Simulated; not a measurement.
The reference is BaBrF in the PbFCl type structure (space group P4/nmm, No. 129; a = 4.493 Å, c = 7.495 Å; a model cell). Axes: x, y, z lie along a, b, c of the conventional cell.

(Cell as relaxed with PBE-D3(BJ).)

Levels (PAW): PBE-D3(BJ) (420 eV, no spin-orbit coupling); PBEsol-D3(BJ) (420 eV, spin-orbit coupling left out).

Each level relaxes its own structure.

```csv
base,PBE-D3(BJ),PBEsol-D3(BJ)
volume per atom,25.22 Å³,23.62 Å³
lattice parameter a,4.493 Å,4.409 Å
band gap,4.81 eV,4.59 eV
```

Now apply this change: the symmetric strain tensor [0.0068 0.0049 0.0011; 0.0049 -0.0215 0.0069; 0.0011 0.0069 -0.0118], atoms relaxed at fixed cell.

```tsv
quantity	PBE-D3(BJ)	PBEsol-D3(BJ)
stress (xx, yy, zz, yz, xz, xy; compression positive)	(0.56, 1.77, 1.21, -0.28, -0.04, -0.26) GPa	(0.68, 2.05, 1.44, -0.32, -0.05, -0.31) GPa
valence-band top at Γ (three highest levels, from the VBM)	0.00, -0.08, -0.13 eV	0.00, -0.09, -0.12 eV
band gap	4.72 eV	4.48 eV
electron mass	0.44 mₑ along x, 0.41 mₑ along y, 0.93 mₑ along z (at Γ)	0.42 mₑ along x, 0.38 mₑ along y, 0.88 mₑ along z (at Γ)
largest internal atomic displacement	0.017 Å	0.016 Å
```

PBE-D3(BJ)'s band gap lies 0.24 eV above PBEsol-D3(BJ)'s. Neither level is exact; PBEsol-D3(BJ) is the comparison here, not a measurement.

Effective masses come from finite differences of ±0.01 Å⁻¹. No phonon test of stability was made.
